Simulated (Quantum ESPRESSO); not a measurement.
## Short convergence ladders for Cr (P4/nmm, 2 atoms in the cell)

```yaml
crystal:
  lattice:
    - [2.87136, 0.00000, 0.00000]
    - [0.00000, 2.87136, 0.00000]
    - [0.00000, 0.00000, 2.87136]
  atoms:
    - { symbol: Cr, position: [0.00000, 0.00000, 0.01741], spin: 1.5 }
    - { symbol: Cr, position: [0.50000, 0.50000, 0.50000], spin: -1.5 }
```
(The spins are starting values, not results.)

Base method: PBE, SSSP 1.1.2 efficiency (PBE) pseudopotentials (plane waves; Quantum ESPRESSO 7.5).

Base settings: ecutwfc = 50 Ry; ecutrho = 400 Ry; occupations = smearing; smearing = fermi-dirac; degauss = 0.0073499 Ry; nspin = 2; potentials = {Cr1: cr_pbe_v1.5.uspp.F.UPF, Cr2: cr_pbe_v1.5.uspp.F.UPF}; K_POINTS = automatic 5 5 5 0 0 0; conv_thr = 1e-09 Ry; mixing_beta = 0.3.

The count of work is k-points × plane waves × bands × iterations; it is no time. Core times come from one kind of shared machine, to one figure; runs under 30 s give none.

**The k-point mesh**

Only quantities that move along the ladder and can be compared are tabulated.

The magnetic state is not the same in all runs (site moments differ, or a search went on to a lower state), so steps between rows are not convergence errors alone.

```csv
K_POINTS,free energy less the last step's (meV/atom),pressure (GPa),largest difference of a force vector from the last step's (eV/Å),count of work / last,core time / last (rough)
automatic 2 2 2 0 0 0,757.51,-7.38,0.092,0.020,–
automatic 4 4 4 0 0 0,-25.74,-6.96,0.100,0.061,0.2
automatic 5 5 5 0 0 0,5.33,0.78,0.041,0.061,–
automatic 7 7 7 0 0 0,4.45,-0.22,0.004,0.13,0.3
automatic 9 9 9 0 0 0,1.04,-0.66,0.004,0.25,0.4
automatic 13 13 13 0 0 0,0.00,-0.51,0.000,1.0,1
```

Coarsest K_POINTS that holds the forces within 0.01 eV/Å of the last step, with all finer ones: automatic 7 7 7 0 0 0, at 0.13 of the last step's count of work and about 0.3 of the last step's time; the step before is off by 0.041 eV/Å.

Coarsest K_POINTS that holds the free energy within 2 meV/atom: not settled: the last two steps still differ by 1.0 meV/atom, over half the tolerance, so the ladder does not show it.

Coarsest K_POINTS that holds the pressure within 1 GPa of the last step, with all finer ones: automatic 7 7 7 0 0 0, at 0.13 of the last step's count of work and about 0.3 of the last step's time; the step before is off by 1.3 GPa.

**The k-point mesh at a smearing width of 0.05 eV**

In this ladder: degauss = 0.0036749 Ry.

The second cell is the first with its lattice scaled by 0.98.

Only quantities that move along the ladder and can be compared are tabulated.

The magnetic state is not the same in all runs (site moments differ, or a search went on to a lower state), so steps between rows are not convergence errors alone.

```csv
K_POINTS,free energy less the last step's (meV/atom),energy of the compressed cell less the first (meV/atom),pressure (GPa),largest difference of a force vector from the last step's (eV/Å),count of work / last,core time / last (rough)
automatic 4 4 4 0 0 0,-27.52,-0.99,-7.75,0.170,0.14,0.3
automatic 6 6 6 0 0 0,-3.45,19.06,-0.84,0.028,0.18,0.3
automatic 9 9 9 0 0 0,2.12,24.23,-0.46,0.002,0.34,0.5
automatic 12 12 12 0 0 0,0.00,24.46,-0.31,0.000,1.0,1
```

Coarsest K_POINTS that holds the forces within 0.02 eV/Å of the last step, with all finer ones: automatic 9 9 9 0 0 0, at 0.34 of the last step's count of work; the step before is off by 0.028 eV/Å.

Coarsest K_POINTS that holds the energy of the compressed cell less the first within 1 meV/atom of the last step, with all finer ones: automatic 9 9 9 0 0 0, at 0.34 of the last step's count of work; the step before is off by 5.4 meV/atom.

Coarsest K_POINTS that holds the pressure within 1 GPa of the last step, with all finer ones: automatic 6 6 6 0 0 0, at 0.18 of the last step's count of work and about 0.3 of the last step's time; the step before is off by 7.4 GPa.

**The SCF threshold**

The mesh stays at the base's, so the ladder's end is converged at best in this setting alone.

Only quantities that move along the ladder and can be compared are tabulated.

```csv
conv_thr,free energy less the last step's (meV/atom),largest difference of a force vector from the last step's (eV/Å),count of work / last
0.0073 Ry,9.34,0.077,0.24
7.3e-05 Ry,0.72,0.017,0.36
7.3e-07 Ry,0.00,0.001,0.68
1e-09 Ry,0.00,0.000,0.80
7.3e-14 Ry,0.00,0.000,1.0
```

Coarsest conv_thr that holds the free energy within 5 meV/atom of the last step, with all finer ones: 7.3e-05 Ry, at 0.36 of the last step's count of work; the step before is off by 9.3 meV/atom.

Coarsest conv_thr that holds the forces within 0.02 eV/Å of the last step, with all finer ones: 7.3e-05 Ry, at 0.36 of the last step's count of work; the step before is off by 0.077 eV/Å.

On the base run: the starting cell has typed, rounded lattice constants, without a prior relaxation at this level. Its lattice was rescaled by up to half a per cent. One atom was moved a little off its site on purpose. The magnetic order is the one reached from the typed start; others were not searched systematically. Without a gap this mesh is coarse (it stands for a supercell whose shortest vector is 14 Å).
